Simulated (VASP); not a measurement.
# AlN: band gap against strain

AlN (wurtzite, P6_3mc, 10.458 Å³/atom and stress up to 0.12 GPa in the relaxed cell, c along z) under an equal strain ε along x and y, with z held. PBEsol in VASP (plane waves, PAW), 600 eV, 12×12×6 Γ-centred mesh, Gaussian smearing 0.05 eV; ions are relaxed, or left where forces stay under 0.02 eV/Å, within the symmetry of each cell. Gaps are the smallest on the run's k-mesh, which can miss an edge that lies off it, without spin-orbit coupling; in all rows the valence edge lies at Γ and the conduction edge at Γ.

Here s stands for strain and Eg for gap.

| strain (%) | gap (eV) |
|---|---|
| -3.00 | ? |
| -1.50 | 4.460 |
| -1.00 | 4.344 |
| -0.50 | 4.229 |
| 0.00 | 4.115 |

The 4 complete rows are fitted with a straight line, Eg against s. Means: s -0.75000, Eg 4.2870. About the means, the sum of products is -0.28750 and the sum of squares of s is 1.2500; the slope is their ratio. Least squares gives Eg = 4.1145 - 0.23000·s. Residuals (row less fit): 0.0005, -0.0005, -0.0005, 0.0005; standard error 0.0007 (degrees of freedom: 2). Over these rows the gap moves by -23.00 ± 0.06 eV per unit strain.

**Question.** Predict the withheld Eg at s = -3.00 from the fit, and compare with the calculation.

**Answer.** Eg = 4.1145 - 0.23000 × (-3.0) = 4.8045 eV. The calculation gives 4.750 eV, 0.0545 eV below the prediction (8.6 % of the range of Eg in the table). The row lies outside the fitted rows, so this is an extrapolation. From the scatter of the fitted rows alone, a prediction at this place has a standard error of 0.0016 eV, so the miss is 34.1 times that.

A polynomial of degree 2 through the 6 other runs of the series gives 4.800 there. Rows are the converged runs of the series near zero and its far end, less any whose ions stayed unrelaxed beside relaxed ones; series whose fitted rows scatter by over a few per cent of the range, as at a crossing or softening among them, aren't shown in this form. Most that stay on the fit to the last digits aren't either.
